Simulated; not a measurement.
Starting geometry of a relaxation of a model of amorphous IGZO (In17Ga17Zn17O67), as an ab initio quench left it, thermal displacements included (the thermostat lags, so the frame can be far hotter than the set 300 K). It is a model cell: composition and starting density were chosen by hand, and all elements were melted together. Formal charges leave 2 electrons over.

```xyz
118
Lattice="11.3698 0.0000 0.0000 0.0000 11.3698 0.0000 0.0000 0.0000 11.3698" Properties=species:S:1:pos:R:3 pbc="T T T"
In     8.0556     8.5020     8.8242
In    11.0353    10.2537     7.6270
In    10.3243    10.9634     0.0342
In     9.3126     5.2438     4.4885
In     8.7083     8.5367     5.2634
In     1.0322     8.7295     4.9035
In     5.8836     6.3327     9.9828
In     3.0886     5.1115     7.8378
In     7.9978     7.4226     1.3578
In     8.8544     2.1442     2.5600
In     4.4878     8.7174     0.7140
In    11.2624     4.7379     1.7739
In    11.0496     7.8872    10.6932
In    10.5957     1.5580     5.9342
In     5.1030    10.8847     9.1280
In     1.0549     2.8237    10.4230
In     3.8437     0.4063     3.9452
Ga     5.0468     1.9981     6.7061
Ga    11.3480     4.0135     7.6425
Ga     4.1921     3.0156    10.4399
Ga     1.8308    10.5101     2.0828
Ga     6.8423    10.6622     1.6273
Ga     3.2827     7.3970     6.0944
Ga     8.1352    11.2758     7.6276
Ga    11.0988     7.8629     2.5013
Ga     7.2569     1.2241    11.0180
Ga     2.8313     3.5079     2.1296
Ga     2.2940     6.1128    10.8039
Ga     9.2355     5.2205     9.8983
Ga     6.7106     3.0548     8.8916
Ga     2.7322     8.6951     9.0091
Ga     7.4830     4.0165     0.4498
Ga     7.0254     0.4937     4.4793
Ga     6.6197     6.5864     6.3472
Zn     9.5573     2.0412     9.4505
Zn    10.2781    10.9017     3.9317
Zn     6.8036     5.5256     3.2486
Zn     1.9544    11.3337    10.2646
Zn     5.6145     8.5352     3.5661
Zn     0.5228     1.8675     3.0688
Zn     5.6835     9.7993     6.1067
Zn     4.7369     4.4785     5.1080
Zn     1.1960     4.7020     5.0087
Zn     7.8053     3.1504     5.7818
Zn     4.0829     0.7571     0.6863
Zn     2.4324     6.6199     3.0156
Zn     2.8863    10.4916     6.8270
Zn     2.1530     2.1658     6.3367
Zn     4.5610     5.7308     1.5110
Zn    10.9044     6.9083     7.2290
Zn     5.7138     2.9295     2.9889
O      7.0376    10.3094     8.7584
O      2.0485     4.7319     3.2659
O     10.0407     8.3616     1.0516
O      4.6903     4.1389     9.0407
O      8.3594    11.1463     0.4411
O      1.3205     8.6291     2.4704
O      4.9039     1.5892     8.6345
O      2.0625     4.5117     9.8212
O      1.0756     5.3418     6.8220
O      6.6858     0.3009     6.4369
O      2.9461     9.2409     5.3431
O      1.1239     2.9489     1.4972
O      7.6324     4.6168     9.6163
O      3.4692     3.6205     6.4386
O      1.0015    10.6008     0.4074
O      0.6115     8.3933     6.9150
O      3.7628     9.7543    10.3781
O      7.4074     3.7671     2.4635
O     10.4336     8.7570     4.1190
O      6.0000     2.7123    10.8617
O      4.0926     6.7533    11.1218
O      4.7192     6.1211     6.1237
O     10.0254     6.6358     9.0418
O      0.6095     2.7501     4.7880
O     11.1708     1.2764    10.4123
O      7.0853     5.1052     5.2762
O      5.7093     0.0348    11.3366
O      3.0217     1.5970    10.7347
O      5.6020     2.0610     4.6993
O      5.4849    10.4182     4.1955
O      8.6545     1.6927     4.8294
O      4.1512     7.4921     2.3790
O      7.6766     1.5167     9.2074
O      3.6798    10.4681     1.8001
O      0.8673     2.4053     7.8394
O      0.9873     6.3369     0.7176
O      7.4134     7.7451    10.6642
O     10.4470     0.6753     2.3124
O      0.0923    10.9771     5.5199
O     11.0312     6.2222     3.1084
O      3.5665     4.2020     0.6029
O      9.2788     5.2962     0.3441
O     10.1542     3.6813     3.1387
O      1.8426    10.3202     8.4652
O      9.3193     6.6301     5.9648
O      9.9147     3.5900     6.4521
O     10.5207     3.8089     9.4281
O      8.3636    10.5341     4.0227
O      3.5111     0.8653     6.0690
O     10.1278     9.6352     9.6220
O      3.3801     7.1963     8.0042
O      9.8490     0.6517     7.7710
O      6.5397     3.2620     7.0537
O      6.6549     7.0301     8.0877
O      6.4311     8.8795     1.8041
O      1.8948     6.8455     4.8740
O      8.6094     2.5271     0.3280
O      5.0474     4.8244     3.2367
O      8.9556     9.3174     7.0066
O      1.8376     0.4186     3.4515
O      4.4883     9.6963     7.5561
O      6.7621     0.9189     2.5164
O      6.5086     5.6717     0.6915
O      6.5975     8.1276     5.0960
O      3.9710     1.9383     2.3095
O      1.5959     7.4924     9.8888
O      8.2013     6.8366     3.3370
```

Calculation: PBE, scalar-relativistic without spin-orbit coupling (plane waves to 420 eV, PAW). Sampling: the zone centre alone; Fermi-Dirac width 0.02 eV; no spin polarisation. The cell may change its shape at fixed volume.

Bonds are counted up to In-In 3.12 Å, In-Ga 2.90 Å, In-Zn 2.90 Å, In-O 2.66 Å, Ga-Ga 2.68 Å, Ga-Zn 2.68 Å, Ga-O 2.34 Å, Zn-Zn 2.68 Å, Zn-O 2.42 Å, O-O 1.58 Å. Two cations that share two anions don't count as bonded, nor two that share one unless they lie closer than In-In 3.04 Å, In-Ga 2.82 Å, In-Zn 2.82 Å, Ga-Ga 2.61 Å, Ga-Zn 2.61 Å, Zn-Zn 2.61 Å.

**Question.** What does the relaxation do?

**Answer.** The energy falls by 87 meV/atom in 19 steps, and the largest force component goes from 4.00 to 0.023 eV/Å. The run converged. Stress components of up to 1.7 GPa stay. Mean coordination at one set of cut-offs (metal atoms count anions alone where O, N, F or Cl are present): In 5.59 to 5.59, Ga 4.47 to 4.53, Zn 4.06 to 4.18, O 3.58 to 3.63.

**Question.** Which 6 atoms move most, and how (Å, apart from the cell's own change and a common shift)?

**Answer.** 
```tsv
atom	dx	dy	dz
Zn42	-0.69	0.27	-0.34
Ga22	0.60	-0.20	0.41
O53	0.41	0.10	0.12
Zn46	0.22	0.31	0.16
O55	0.05	0.40	0.07
Ga20	-0.19	0.37	0.01
```
